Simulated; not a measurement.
Consider NbN in the rock salt structure (space group Fm-3m, No. 225; a = 4.422 Å; relaxed with 0.1 eV smearing). Axes: x, y, z lie along the cube axes.

All numbers come from an electronic-structure code, PBE, PAW, cutoff 420 eV, spin-orbit coupling left out.

Before the change:

| Quantity | Result |
|---|---|
| Space group | Fm-3m (No. 225) |

It is then changed as follows: uniaxial strain ε_zz = −0.47 %, all other strain components held at zero; the atoms relax in the strained cell.

**Question.** Estimate the effect on the stress, energy relative to the base and space group.

**Answer.** The stress (xx, yy, zz, yz, xz, xy; compression positive) amounts to (0.7, 0.7, 3.1, 0.0, 0.0, 0.0) GPa; the energy rises by 0.5 meV/atom; the space group changes from Fm-3m (No. 225) to I4/mmm (No. 139).

Relaxations can't break the symmetry they start with, and stability was not tested.
